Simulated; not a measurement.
Consider the formation energy of SnS2 (CdI2 type, P-3m1) from the elements. Reaction: 2 S (Fddd) + Sn (white tin) → SnS2 (CdI2 type). Negative: the products are lower in energy. The value is per atom of the solid.

SnS2 (CdI2 type, P-3m1), 3 atoms in the cell. Conventional cell: a = 3.669 Å, b = 3.669 Å, c = 5.806 Å, α = 90.00°, β = 90.00°, γ = 120.00°.

Method: PAW, neutral cells at 0 K with nuclei at rest, on structures from PBE+D3(BJ). The program runs with its PAW set soft_1. Other levels take these structures. The lattices are those relaxed with PBE+D3(BJ), so at other levels the solids can be strained, which adds to the spread. Larger cells are relaxed from a start prepared with the learned potential CHGNet, on a coarser mesh till forces fall under 0.03 eV/Å, which some starts already meet. A dispersion term (D3(BJ), or D4 for r2SCAN) was computed beside these levels and is taken off wherever the name lacks it. The runs are scalar-relativistic, without spin-orbit coupling.

Measured enthalpy at 298 K, from tabulated formation enthalpies: -0.53 eV/atom (as tabulated in Zhang and co-workers, 2018, doi:10.1038/s41524-018-0065-z). It holds thermal and zero-point parts that the computed values lack, which would shift all levels alike, taken here as about 0.04 eV/atom at most.

Problem. How far does each level (LDA, PBEsol, r2SCAN) fall from the measured value, and which comes closest?

Solution. 
| Level | computed (eV/atom) | computed less measured |
|---|---|---|
| r2SCAN | -0.53 | 0.00 |
| LDA | -0.43 | 0.10 |
| PBEsol | -0.42 | 0.11 |

r2SCAN comes closest here; PBEsol misses by 0.11 eV/atom.
